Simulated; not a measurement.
End structure of CO on the 1x1 (101) surface of anatase TiO2 (cut with top plane O), one in a 2x1 cell, started at the site 'over Ti at depth 1.4 Å':

Host crystal: anatase TiO2, with a band gap (PBE, scalar-relativistic without spin-orbit coupling).

```xyz
38
Lattice="7.5975 0.0000 0.0000 1.8994 5.2090 0.0000 0.0000 0.0000 28.5000" Properties=species:S:1:pos:R:3 pbc="T T T"
O      1.8994     2.2734     9.5548
O      5.6981     2.2734     9.5548
Ti     1.8994     3.8696    10.4672
Ti     5.6981     3.8696    10.4672
O      3.7988     4.3968    10.2347
O      7.5975     4.3968    10.2347
O      3.7988     0.6610    10.9426
O      7.5975     0.6610    10.9426
Ti     1.8994     1.0646    10.9433
Ti     5.6981     1.0646    10.9433
O      1.8994     2.8956    11.9562
O      5.6981     2.8956    11.9562
O      1.8994     0.6402    13.0347
O      5.6981     0.6402    13.0347
Ti     1.9005     2.3787    13.9426
Ti     5.6951     2.3892    13.9489
O      3.7977     2.7989    13.9889
O      7.5980     2.8043    13.9781
O      1.9012     4.3201    14.4739
O      5.6956     4.3191    14.4784
Ti     3.7957     4.7225    14.5396
Ti     7.6007     4.7216    14.5118
O      1.8935     1.2829    15.4475
O      5.7028     1.2866    15.4463
O      3.7946     4.2332    16.5202
O      7.5996     4.2425    16.4794
Ti     1.8967     0.8578    17.4846
Ti     5.6961     0.8708    17.4791
O      3.7975     1.2745    17.4935
O      7.5962     1.2583    17.5074
O      1.8845     2.7503    18.1873
O      5.7097     2.7425    18.1865
Ti     3.7960     3.2600    18.0440
Ti     7.5989     3.2685    17.9635
O      3.8134     4.8933    18.9084
O      7.5812     4.8615    18.8809
C      3.7818     2.2237    20.3587
O      3.7531     1.7404    21.3809
```

Slab: 38 atoms, 9.4 Å thick at the start under the adsorbate (thin: gaps and levels are the slab's own); k 3x4x1, smearing 0.01 eV, dipole-corrected; 14 atoms held, the rest relaxed; no symmetry held; no spin, no spin-orbit, no U. At the end it is bonded to Ti. In D3-corrected PBE it is, or lies within 0.03 eV of, the lowest of the starts that converged.

A negative adsorption energy means that the adsorbate is more stable on the surface than in its reference.

Q: Give the change of the step from the bottom to the top vacuum level, against the clean slab at the level PBE with D3(BJ) dispersion run with an electronic-structure code.

A: -0.65 eV

Q: Estimate the gap of the slab on its k-mesh that PBE with D3(BJ) dispersion returns for this input.

A: 2.51 eV

Q: Estimate the highest filled level below the top vacuum level that PBE with D3(BJ) dispersion returns for this input.

A: 6.85 eV

Q: Estimate the adsorption energy against CO(g) that PBE with D3(BJ) dispersion returns for this input.

A: -0.43 eV
